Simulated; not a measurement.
Given:

End structure of Sc on the 1x1 (100) surface of rock-salt TaC (cut with top plane C + Ta), one in a 2x2 cell, started at the site 'hollow C-C-Ta-Ta':

```yaml
crystal:
  lattice:
    - [6.32946, 0.00000, 0.00000]
    - [0.00000, 6.32946, 0.00000]
    - [0.00000, 0.00000, 26.00000]
  atoms:
    - { symbol: C, position: [0.00000, 0.00000, 0.36889] }
    - { symbol: C, position: [0.00000, 0.50000, 0.36889] }
    - { symbol: C, position: [0.50000, 0.00000, 0.36889] }
    - { symbol: C, position: [0.50000, 0.50000, 0.36889] }
    - { symbol: Ta, position: [0.25000, 0.25000, 0.37621] }
    - { symbol: Ta, position: [0.25000, 0.75000, 0.37621] }
    - { symbol: Ta, position: [0.75000, 0.25000, 0.37621] }
    - { symbol: Ta, position: [0.75000, 0.75000, 0.37621] }
    - { symbol: C, position: [0.25000, 0.25000, 0.45513] }
    - { symbol: C, position: [0.25000, 0.75000, 0.45513] }
    - { symbol: C, position: [0.75000, 0.25000, 0.45513] }
    - { symbol: C, position: [0.75000, 0.75000, 0.45513] }
    - { symbol: Ta, position: [0.00000, 0.00000, 0.45968] }
    - { symbol: Ta, position: [0.00000, 0.50000, 0.45968] }
    - { symbol: Ta, position: [0.50000, 0.00000, 0.45968] }
    - { symbol: Ta, position: [0.50000, 0.50000, 0.45968] }
    - { symbol: C, position: [0.00000, 0.00157, 0.54566] }
    - { symbol: C, position: [0.00000, 0.49843, 0.54566] }
    - { symbol: C, position: [0.50000, 0.99813, 0.54355] }
    - { symbol: C, position: [0.50000, 0.50187, 0.54355] }
    - { symbol: Ta, position: [0.25400, 0.25000, 0.54249] }
    - { symbol: Ta, position: [0.24897, 0.75000, 0.53955] }
    - { symbol: Ta, position: [0.74600, 0.25000, 0.54249] }
    - { symbol: Ta, position: [0.75103, 0.75000, 0.53955] }
    - { symbol: C, position: [0.25627, 0.25000, 0.63635] }
    - { symbol: C, position: [0.24727, 0.75000, 0.63043] }
    - { symbol: C, position: [0.74373, 0.25000, 0.63635] }
    - { symbol: C, position: [0.75273, 0.75000, 0.63043] }
    - { symbol: Ta, position: [0.00000, 0.99950, 0.62493] }
    - { symbol: Ta, position: [0.00000, 0.50050, 0.62493] }
    - { symbol: Ta, position: [0.50000, 0.98660, 0.62366] }
    - { symbol: Ta, position: [0.50000, 0.51340, 0.62366] }
    - { symbol: Sc, position: [0.50000, 0.25000, 0.70667] }
```

Slab: 33 atoms, 6.8 Å thick at the start under the adsorbate (thin: gaps and levels are the slab's own); k 5x5x1, smearing 0.1 eV, dipole-corrected; 16 atoms held, the rest relaxed; held to the start's symmetry, so lower structures may exist; no spin, no spin-orbit, no U, no dispersion correction. At the end it is bonded to 2 C + 2 Ta. In PBE this state lies 0.08 eV over the lowest of the starts that converged ('bridge C-Ta (span 2.2 Å)').

A negative adsorption energy means that the adsorbate is more stable on the surface than in its reference.

Q: What change of the work function does PBE give?

A: -0.85 eV

Q: Predict the adsorption energy against an atom of hcp Sc from PBE.

A: 1.17 eV

Q: Estimate the work function of the top face that PBE returns for this input.

A: 2.66 eV

Q: Estimate the change of the step from the bottom to the top vacuum level, against the clean slab that PBE returns for this input.

A: -0.92 eV
